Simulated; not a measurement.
Results of LDA (plane waves, PAW) for C (model structure, P1, No. 1, 8 atoms in the cell).

The input as run:

Input:
```yaml
crystal:
  lattice:
    - [4.2158411412, 0.9418424579, -0.4652692783]
    - [2.5334542666, 4.2877493377, -0.0227949182]
    - [-0.2487884931, 0.183748646, 4.7871577345]
  atoms:
    - { symbol: C, position: [0.6971700562, 0.2653030802, 0.7099893769] }
    - { symbol: C, position: [0.4418817024, 0.087132715, 0.3707484751] }
    - { symbol: C, position: [0.6293588977, 0.5758745339, 0.7751844727] }
    - { symbol: C, position: [0.6174757893, 0.8382116372, 0.8947509147] }
    - { symbol: C, position: [-0.0091460275, 0.4323731007, 0.3456019019] }
    - { symbol: C, position: [0.6871609523, 0.8170707456, 0.2031202959] }
    - { symbol: C, position: [0.6157450543, 0.037003165, 0.6860320123] }
    - { symbol: C, position: [0.7974395752, 0.4117950225, 0.5406295504] }
basis:
  ecutwfc: 520
  ecutrho_ratio: 4
  xc_grid: 2
kpoints:
  mp_grid: { grid: [14, 12, 12] }
  band_path:
    path:
      - [0.0, 0.0, 0.0]
      - [0.0, 0.0, -0.083333]
      - [0.0, 0.0, -0.166667]
      - [0.0, 0.0, -0.25]
      - [0.0, 0.0, -0.333333]
      - [0.0, 0.0, -0.416667]
      - [0.0, 0.0, -0.5]
      - [0.5, 0.5, 0.0]
      - [0.428571, 0.428571, 0.0]
      - [0.357143, 0.357143, 0.0]
      - [0.285714, 0.285714, 0.0]
      - [0.214286, 0.214286, 0.0]
      - [0.142857, 0.142857, 0.0]
      - [0.071429, 0.071429, 0.0]
      - [0.0, -0.0625, 0.0]
      - [0.0, -0.125, 0.0]
      - [0.0, -0.1875, 0.0]
      - [0.0, -0.25, 0.0]
      - [0.0, -0.3125, 0.0]
      - [0.0, -0.375, 0.0]
      - [0.0, -0.4375, 0.0]
      - [0.0, -0.5, 0.0]
      - [0.5, 0.0, -0.5]
      - [0.454545, 0.0, -0.454545]
      - [0.409091, 0.0, -0.409091]
      - [0.363636, 0.0, -0.363636]
      - [0.318182, 0.0, -0.318182]
      - [0.272727, 0.0, -0.272727]
      - [0.227273, 0.0, -0.227273]
      - [0.181818, 0.0, -0.181818]
      - [0.136364, 0.0, -0.136364]
      - [0.090909, 0.0, -0.090909]
      - [0.045455, 0.0, -0.045455]
      - [0.05, 0.0, 0.0]
      - [0.1, 0.0, 0.0]
      - [0.15, 0.0, 0.0]
      - [0.2, 0.0, 0.0]
      - [0.25, 0.0, 0.0]
      - [0.3, 0.0, 0.0]
      - [0.35, 0.0, 0.0]
      - [0.4, 0.0, 0.0]
      - [0.45, 0.0, 0.0]
      - [0.5, 0.0, 0.0]
      - [0.0, -0.5, -0.5]
      - [0.0, -0.45, -0.45]
      - [0.0, -0.4, -0.4]
      - [0.0, -0.35, -0.35]
      - [0.0, -0.3, -0.3]
      - [0.0, -0.25, -0.25]
      - [0.0, -0.2, -0.2]
      - [0.0, -0.15, -0.15]
      - [0.0, -0.1, -0.1]
      - [0.0, -0.05, -0.05]
      - [0.055556, 0.055556, -0.055556]
      - [0.111111, 0.111111, -0.111111]
      - [0.166667, 0.166667, -0.166667]
      - [0.222222, 0.222222, -0.222222]
      - [0.277778, 0.277778, -0.277778]
      - [0.333333, 0.333333, -0.333333]
      - [0.388889, 0.388889, -0.388889]
      - [0.444444, 0.444444, -0.444444]
      - [0.5, 0.5, -0.5]
    npoints: 1
hamiltonian:
  xc: lda
  dispersion: none
  pseudopotentials: { kind: paw }
scf:
  occupations: { method: fermi_dirac, width: 0.05 }
  convergence: { dr2_threshold: 0.0000000008 }
output:
  forces: true
  stress: true
  eigenvalues: true
  write_bands: true
```

From the output:

```
Crystal: 8 atoms, lattice volume = 74.422 Å³
Basis set: ecut = 520 eV, 1985 PW (Γ), exchange–correlation on 72×80×72 points (8 copies of the dense FFT grid, shifted against one another)
Bands: 24, of which v1, the nominal top of the filled ones, is band 16 counted from 1 (15 counted from 0)
Symmetry: 1 space group operations
Space group: P1 (ITA 1), of the structure as read, at distance tolerance 4.2e-5 Å
k-points: 1012 of 2016 (time reversal used)
Functional: x = slater, c = lda
SCF iter   1: F=—  HF=-1936.157954 eV  |F-HF|=—  |Δ(HF+E_count)|=         —  Δρ=1.95e-2  dr2=3.79e-1
SCF iter   2: F=—  HF=-1936.075174 eV  |F-HF|=—  |Δ(HF+E_count)|=   8.28e-2  Δρ=9.70e-3  dr2=7.69e-2
  ...
SCF iter  11: F=—  HF=-1936.049919 eV  |F-HF|=—  |Δ(HF+E_count)|=  3.06e-10  Δρ=1.04e-6  dr2=1.22e-9
SCF iter  12: F=-1936.049919 eV  HF=-1936.049919 eV  |F-HF|=5.48e-11  |Δ(HF+E_count)|=  2.05e-12  Δρ=4.53e-7  dr2=1.99e-10
SCF 1 converged in 12 iterations: F = -1936.049919 eV  dr2 = 1.99e-10
SCF converged after 12 iterations
Free energy (F): -1936.049919 eV
Internal energy: -1936.045446 eV  (E = F + TS)
E sigma→0 (E₀):  -1936.047683 eV
Fermi energy:    6.306571 eV
--- Forces (eV/Å), atoms counted from 1 ---
  atom   1  C     -0.00170345    -0.00165535    -0.00082533
  atom   2  C      0.00029303     0.00056070     0.00076566
  atom   3  C      0.00103151    -0.00042045    -0.00089561
  atom   4  C      0.00014861     0.00024287     0.00049434
  atom   5  C     -0.00057476    -0.00027279    -0.00022537
  atom   6  C     -0.00036166    -0.00029920    -0.00070465
  atom   7  C     -0.00054631    -0.00009546    -0.00128932
  atom   8  C      0.00170569     0.00193850     0.00268551
--- Stress (GPa, compression-positive) ---
        0.010582       0.002416      -0.001777
        0.002416       0.006267      -0.000477
       -0.001777      -0.000477       0.001751
  P = ⅓ Tr σ = 0.0062 GPa (0.062 kbar)
```

The PAW data were made under PBE.

A model structure was made by putting elements into a prototype or built by hand; it is no filed structure and need not be a known phase.
